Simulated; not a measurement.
Do energy and pressure agree? Two volumes of GaP (R3m, 2 atoms in the cell)

```xyz
2
Lattice="0.0000 2.7332 2.7332 2.7332 0.0000 2.7332 2.7332 2.7332 0.0000" Properties=species:S:1:pos:R:3 pbc="T T T"
Ga     0.0289     0.0289     0.0289
P      1.3666     1.3666     1.3666
```

Method of the run: PBE (plane waves, PAW).

Settings: basis.ecutwfc = 1010 eV; kpoints.mp_grid.grid = 8 8 8; hamiltonian.xc = pbe; hamiltonian.pseudopotentials = {kind: paw} (the program's default PAW files); scf.occupations.method = fermi_dirac; scf.occupations.width = 0.02 eV. This cutoff ends a ladder whose last two steps agree within 1 meV/atom.

The second cell is the first with its lattice scaled by 0.98, at the same fractional positions.

The starting cell has typed, rounded lattice constants, without a prior relaxation at this level. Its lattice was rescaled by up to half a per cent. One atom was moved a little off its site on purpose. The program's pressure includes its estimate of the finite-basis (Pulay) stress.

| cell | volume (Å³/atom) | pressure (GPa) | F less the first cell's (meV/atom) |
|---|---|---|---|
| first | 20.4175 | 1.84 | 0.00 |
| second | 19.2168 | 7.72 | ? |

Question: Estimate the energy of the second cell from the pressures, and the bulk modulus between the two volumes.

Answer: With P = −dF/dV, the trapezoid gives ΔF ≈ −(P₁ + P₂)/2 · ΔV = −(4.780 GPa) · (-1.2007 Å³) = 35.82 meV/atom (1 eV/Å³ = 160.22 GPa). The modulus at fixed fractional positions is B = −ΔP/Δln V = 97 GPa, a mean over the interval; zero pressure lies outside it, so this is not the modulus at equilibrium. P(V) is curved, so the trapezoid lies high by about |ΔV|³·B·(1 + B′)/(12·V̄²) = 1.11 meV/atom for an assumed B′ = 4, which leaves 34.71 meV/atom. The runs gave 34.66 meV/atom, a miss of 0.05 meV/atom. Cases were kept where this miss is small, so the page shows the method and is no test of it.

Left out of this page: 15 runs of the series outside the window shown, repeating another row's setting, or not comparable.

Keys are those of the program.
